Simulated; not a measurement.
Starting geometry of a relaxation of a model of amorphous Si24O56 on 4H silicon carbide (0001), as an ab initio quench left it, thermal displacements included (the thermostat lags, so the frame can be far hotter than the set 300 K). It is a model cell: composition and starting density were chosen by hand.

```yaml
crystal:
  lattice:
    - [9.28230, 0.00000, 0.00000]
    - [0.00000, 10.71820, 0.00000]
    - [0.00000, 0.00000, 22.98461]
  atoms:
    - { symbol: C, position: [0.01315, 0.17883, 0.00471] }
    - { symbol: C, position: [0.17383, 0.41826, 0.01363] }
    - { symbol: C, position: [0.02135, 0.66338, 0.02176] }
    - { symbol: C, position: [0.19095, 0.91005, 0.01314] }
    - { symbol: C, position: [0.35769, 0.14578, 0.00907] }
    - { symbol: C, position: [0.50852, 0.42667, 0.00944] }
    - { symbol: C, position: [0.34708, 0.68504, 0.01317] }
    - { symbol: C, position: [0.52372, 0.91181, 0.02042] }
    - { symbol: C, position: [0.68566, 0.17010, 0.00544] }
    - { symbol: C, position: [0.84115, 0.42168, 0.00358] }
    - { symbol: C, position: [0.67642, 0.65916, 0.01280] }
    - { symbol: C, position: [0.85115, 0.92651, 0.01133] }
    - { symbol: C, position: [0.00000, 0.00000, 0.12295] }
    - { symbol: C, position: [0.16666, 0.25004, 0.12295] }
    - { symbol: C, position: [0.00000, 0.49999, 0.12295] }
    - { symbol: C, position: [0.16666, 0.75003, 0.12295] }
    - { symbol: C, position: [0.33332, 0.00000, 0.12295] }
    - { symbol: C, position: [0.49998, 0.25004, 0.12295] }
    - { symbol: C, position: [0.33332, 0.49999, 0.12295] }
    - { symbol: C, position: [0.49998, 0.75003, 0.12295] }
    - { symbol: C, position: [0.66665, 0.00000, 0.12295] }
    - { symbol: C, position: [0.83331, 0.25004, 0.12295] }
    - { symbol: C, position: [0.66665, 0.49999, 0.12295] }
    - { symbol: C, position: [0.83331, 0.75003, 0.12295] }
    - { symbol: C, position: [0.16666, 0.08332, 0.23342] }
    - { symbol: C, position: [0.00000, 0.33336, 0.23342] }
    - { symbol: C, position: [0.16666, 0.58331, 0.23342] }
    - { symbol: C, position: [0.00000, 0.83335, 0.23342] }
    - { symbol: C, position: [0.49998, 0.08332, 0.23342] }
    - { symbol: C, position: [0.33332, 0.33336, 0.23342] }
    - { symbol: C, position: [0.49998, 0.58331, 0.23342] }
    - { symbol: C, position: [0.33332, 0.83335, 0.23342] }
    - { symbol: C, position: [0.83331, 0.08332, 0.23342] }
    - { symbol: C, position: [0.66665, 0.33336, 0.23342] }
    - { symbol: C, position: [0.83331, 0.58331, 0.23342] }
    - { symbol: C, position: [0.66665, 0.83335, 0.23342] }
    - { symbol: C, position: [0.99064, 0.00360, 0.35528] }
    - { symbol: C, position: [0.17390, 0.23922, 0.34337] }
    - { symbol: C, position: [0.00869, 0.48933, 0.34713] }
    - { symbol: C, position: [0.16772, 0.74309, 0.33832] }
    - { symbol: C, position: [0.32681, 0.99564, 0.34852] }
    - { symbol: C, position: [0.48990, 0.26079, 0.34346] }
    - { symbol: C, position: [0.33411, 0.50125, 0.34734] }
    - { symbol: C, position: [0.49366, 0.74483, 0.34688] }
    - { symbol: C, position: [0.66366, 0.00094, 0.34175] }
    - { symbol: C, position: [0.83567, 0.25323, 0.34541] }
    - { symbol: C, position: [0.65896, 0.50724, 0.34146] }
    - { symbol: C, position: [0.83532, 0.74903, 0.34904] }
    - { symbol: Si, position: [0.02823, 0.00632, 0.03369] }
    - { symbol: Si, position: [0.18431, 0.24277, 0.04135] }
    - { symbol: Si, position: [0.00493, 0.50176, 0.04062] }
    - { symbol: Si, position: [0.17669, 0.75404, 0.04036] }
    - { symbol: Si, position: [0.33671, 0.99328, 0.04507] }
    - { symbol: Si, position: [0.51221, 0.24578, 0.03212] }
    - { symbol: Si, position: [0.34218, 0.50926, 0.03617] }
    - { symbol: Si, position: [0.51443, 0.74839, 0.04558] }
    - { symbol: Si, position: [0.67693, 0.00039, 0.04106] }
    - { symbol: Si, position: [0.84919, 0.25216, 0.03583] }
    - { symbol: Si, position: [0.68594, 0.49602, 0.03765] }
    - { symbol: Si, position: [0.85135, 0.74381, 0.03629] }
    - { symbol: Si, position: [0.16666, 0.08332, 0.15054] }
    - { symbol: Si, position: [0.00000, 0.33336, 0.15054] }
    - { symbol: Si, position: [0.16666, 0.58331, 0.15054] }
    - { symbol: Si, position: [0.00000, 0.83335, 0.15054] }
    - { symbol: Si, position: [0.49998, 0.08332, 0.15054] }
    - { symbol: Si, position: [0.33332, 0.33336, 0.15054] }
    - { symbol: Si, position: [0.49998, 0.58331, 0.15054] }
    - { symbol: Si, position: [0.33332, 0.83335, 0.15054] }
    - { symbol: Si, position: [0.83331, 0.08332, 0.15054] }
    - { symbol: Si, position: [0.66665, 0.33336, 0.15054] }
    - { symbol: Si, position: [0.83331, 0.58331, 0.15054] }
    - { symbol: Si, position: [0.66665, 0.83335, 0.15054] }
    - { symbol: Si, position: [0.00000, 0.00000, 0.26070] }
    - { symbol: Si, position: [0.16666, 0.25004, 0.26070] }
    - { symbol: Si, position: [0.00000, 0.49999, 0.26070] }
    - { symbol: Si, position: [0.16666, 0.75003, 0.26070] }
    - { symbol: Si, position: [0.33332, 0.00000, 0.26070] }
    - { symbol: Si, position: [0.49998, 0.25004, 0.26070] }
    - { symbol: Si, position: [0.33332, 0.49999, 0.26070] }
    - { symbol: Si, position: [0.49998, 0.75003, 0.26070] }
    - { symbol: Si, position: [0.66665, 0.00000, 0.26070] }
    - { symbol: Si, position: [0.83331, 0.25004, 0.26070] }
    - { symbol: Si, position: [0.66665, 0.49999, 0.26070] }
    - { symbol: Si, position: [0.83331, 0.75003, 0.26070] }
    - { symbol: Si, position: [0.99770, 0.16166, 0.37424] }
    - { symbol: Si, position: [0.16517, 0.41161, 0.36928] }
    - { symbol: Si, position: [0.01099, 0.66227, 0.37218] }
    - { symbol: Si, position: [0.16697, 0.91963, 0.37619] }
    - { symbol: Si, position: [0.33959, 0.16780, 0.36646] }
    - { symbol: Si, position: [0.49877, 0.42252, 0.36463] }
    - { symbol: Si, position: [0.34377, 0.66634, 0.37185] }
    - { symbol: Si, position: [0.49433, 0.90575, 0.37522] }
    - { symbol: Si, position: [0.65533, 0.17597, 0.36331] }
    - { symbol: Si, position: [0.82837, 0.41747, 0.36937] }
    - { symbol: Si, position: [0.66748, 0.66805, 0.37190] }
    - { symbol: Si, position: [0.82405, 0.92268, 0.37750] }
    - { symbol: Si, position: [0.08195, 0.36371, 0.94052] }
    - { symbol: Si, position: [0.57924, 0.38229, 0.82518] }
    - { symbol: Si, position: [0.90579, 0.57627, 0.65810] }
    - { symbol: Si, position: [0.61926, 0.53298, 0.60115] }
    - { symbol: Si, position: [0.97655, 0.79750, 0.75013] }
    - { symbol: Si, position: [0.49732, 0.20066, 0.48428] }
    - { symbol: Si, position: [0.36409, 0.77978, 0.94197] }
    - { symbol: Si, position: [0.15836, 0.26430, 0.47424] }
    - { symbol: Si, position: [0.57409, 0.58160, 0.91299] }
    - { symbol: Si, position: [0.70037, 0.45348, 0.70375] }
    - { symbol: Si, position: [0.19363, 0.59345, 0.60132] }
    - { symbol: Si, position: [0.54645, 0.95078, 0.62843] }
    - { symbol: Si, position: [0.25642, 0.66650, 0.73637] }
    - { symbol: Si, position: [0.65668, 0.51316, 0.46370] }
    - { symbol: Si, position: [0.92526, 0.99301, 0.79860] }
    - { symbol: Si, position: [0.22823, 0.40733, 0.81835] }
    - { symbol: Si, position: [0.18717, 0.72345, 0.47357] }
    - { symbol: Si, position: [0.63380, 0.93633, 0.49883] }
    - { symbol: Si, position: [0.21949, 0.14030, 0.78444] }
    - { symbol: Si, position: [0.31035, 0.31076, 0.57792] }
    - { symbol: Si, position: [0.37403, 0.02687, 0.89223] }
    - { symbol: Si, position: [0.54678, 0.70405, 0.68988] }
    - { symbol: Si, position: [0.69139, 0.11620, 0.87885] }
    - { symbol: Si, position: [0.40248, 0.12824, 0.66374] }
    - { symbol: O, position: [0.97472, 0.84953, 0.81749] }
    - { symbol: O, position: [0.87112, 0.44168, 0.69738] }
    - { symbol: O, position: [0.54650, 0.07795, 0.52105] }
    - { symbol: O, position: [0.33423, 0.12094, 0.95058] }
    - { symbol: O, position: [0.72484, 0.14736, 0.94876] }
    - { symbol: O, position: [0.50860, 0.88754, 0.44872] }
    - { symbol: O, position: [0.49637, 0.89241, 0.95847] }
    - { symbol: O, position: [0.50469, 0.63993, 0.62672] }
    - { symbol: O, position: [0.15906, 0.25070, 0.54492] }
    - { symbol: O, position: [0.12671, 0.41579, 0.87788] }
    - { symbol: O, position: [0.88159, 0.92477, 0.73217] }
    - { symbol: O, position: [0.64526, 0.25607, 0.84770] }
    - { symbol: O, position: [0.17234, 0.28813, 0.78188] }
    - { symbol: O, position: [0.03382, 0.18095, 0.44703] }
    - { symbol: O, position: [0.16383, 0.40503, 0.44519] }
    - { symbol: O, position: [0.03884, 0.21337, 0.94465] }
    - { symbol: O, position: [0.30097, 0.88174, 0.89251] }
    - { symbol: O, position: [0.63873, 0.65336, 0.44014] }
    - { symbol: O, position: [0.83979, 0.07158, 0.84895] }
    - { symbol: O, position: [0.31514, 0.09572, 0.72586] }
    - { symbol: O, position: [0.62777, 0.20038, 0.43798] }
    - { symbol: O, position: [0.26653, 0.46074, 0.58049] }
    - { symbol: O, position: [0.68815, 0.66182, 0.95408] }
    - { symbol: O, position: [0.63448, 0.37375, 0.75719] }
    - { symbol: O, position: [0.03144, 0.56201, 0.60930] }
    - { symbol: O, position: [0.67108, 0.60344, 0.72281] }
    - { symbol: O, position: [0.45052, 0.29915, 0.53719] }
    - { symbol: O, position: [0.62861, 0.89575, 0.56392] }
    - { symbol: O, position: [0.94209, 0.68125, 0.70152] }
    - { symbol: O, position: [0.77723, 0.60556, 0.61122] }
    - { symbol: O, position: [0.77249, 0.92717, 0.45106] }
    - { symbol: O, position: [0.15290, 0.78382, 0.74519] }
    - { symbol: O, position: [0.40565, 0.38365, 0.83863] }
    - { symbol: O, position: [0.04399, 0.66034, 0.44566] }
    - { symbol: O, position: [0.83767, 0.90643, 0.95252] }
    - { symbol: O, position: [0.64206, 0.51066, 0.85596] }
    - { symbol: O, position: [0.51849, 0.45770, 0.95145] }
    - { symbol: O, position: [0.57894, 0.09378, 0.65602] }
    - { symbol: O, position: [0.80615, 0.44746, 0.44369] }
    - { symbol: O, position: [0.33073, 0.65834, 0.44614] }
    - { symbol: O, position: [0.23841, 0.66101, 0.66523] }
    - { symbol: O, position: [0.18326, 0.86878, 0.44498] }
    - { symbol: O, position: [0.06130, 0.07810, 0.78340] }
    - { symbol: O, position: [0.45794, 0.69030, 0.89383] }
    - { symbol: O, position: [0.62090, 0.50504, 0.53251] }
    - { symbol: O, position: [0.23277, 0.53083, 0.77114] }
    - { symbol: O, position: [0.27707, 0.10861, 0.84800] }
    - { symbol: O, position: [0.37773, 0.99632, 0.62675] }
    - { symbol: O, position: [0.53686, 0.03725, 0.86617] }
    - { symbol: O, position: [0.42880, 0.71177, 0.74691] }
    - { symbol: O, position: [0.34133, 0.25059, 0.63843] }
    - { symbol: O, position: [0.32708, 0.17868, 0.44340] }
    - { symbol: O, position: [0.21164, 0.70171, 0.54792] }
    - { symbol: O, position: [0.52159, 0.44435, 0.43379] }
    - { symbol: O, position: [0.60606, 0.84603, 0.67333] }
    - { symbol: O, position: [0.60964, 0.41336, 0.64433] }
```

Level of theory: PBE, scalar-relativistic without spin-orbit coupling (plane waves to 420 eV, PAW). Sampling: a 2×1×1 Γ-centred mesh; Fermi-Dirac width 0.05 eV; no spin polarisation. The cell may change along c alone.

Neighbours within C-C 1.78 Å, C-Si 2.19 Å, C-O 1.70 Å, Si-Si 2.60 Å, Si-O 1.96 Å, O-O 1.58 Å count as bonded. Two cations that share two anions don't count as bonded, nor two that share one unless they lie closer than C-C 1.63 Å, C-Si 2.00 Å, Si-Si 2.38 Å.

Question: What does the relaxation do?

Answer: The energy falls by 71 meV/atom in 14 steps, and the largest force component goes from 4.84 to 0.023 eV/Å. The calculation finished and met its thresholds. The volume changes by -2.1 %, to 2237.8 Å³ (the energy change holds a step of up to some meV/atom where a fresh plane-wave basis is taken at the new cell). Stress components of up to 2.3 GPa stay. Mean coordination at one set of cut-offs (metal atoms count anions alone where O, N, F or Cl are present; crystal and film together): C 3.94 to 3.96, Si 3.99 to 4.03, O 2.00 to 2.00. A later run seeded with moments kept them and lay lower, so this end isn't the lowest state found.

Question: Which 12 atoms move most, and how (Å, apart from the cell's own change and a common shift)?

Answer: 
| atom | dx | dy | dz |
|---|---|---|---|
| O139 | -0.64 | 0.01 | -0.52 |
| O121 | -0.51 | 0.04 | -0.04 |
| O166 | -0.43 | 0.20 | 0.15 |
| O132 | -0.40 | 0.05 | 0.26 |
| O145 | -0.04 | -0.38 | 0.17 |
| O144 | -0.37 | -0.16 | -0.02 |
| O153 | -0.28 | 0.24 | -0.10 |
| O163 | -0.34 | 0.18 | -0.06 |
| Si119 | -0.36 | 0.04 | -0.10 |
| Si111 | -0.30 | 0.05 | -0.22 |
| Si120 | -0.14 | -0.34 | 0.05 |
| Si97 | -0.32 | 0.13 | 0.08 |
